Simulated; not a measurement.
Start of a relaxation of AlN 2H (hh) (in a parent form that need not be the stable one):

```xyz
4
Lattice="3.1113 0.0000 0.0000 -1.5556 2.6944 0.0000 0.0000 0.0000 5.0807" Properties=species:S:1:pos:R:3 pbc="T T T"
Al     0.0000     0.0000     0.0000
N      0.0000     0.0000     1.9053
Al     0.0000     1.7963     2.5403
N      0.0000     1.7963     4.4456
```

Computed with PBE (plane waves to 420 eV, PAW). Scalar-relativistic, without spin–orbit coupling. Its k-point mesh 9×9×5, Fermi–Dirac width 0.01 eV.

Held fixed: nothing of the cell; free forces relaxed under 0.01 eV/Å.

Q: What does it relax into, and how much energy is released?

A: The energy falls by 0.012 eV, and the end has space group P6_3mc, which the start had and the run cannot lower.

```xyz
4
Lattice="3.1302 0.0000 0.0000 -1.5651 2.7109 0.0000 0.0000 0.0000 5.0181" Properties=species:S:1:pos:R:3 pbc="T T T"
Al     0.0000     0.0000    -0.0164
N      0.0000     0.0000     1.8982
Al     0.0000     1.8072     2.4926
N      0.0000     1.8072     4.4072
```
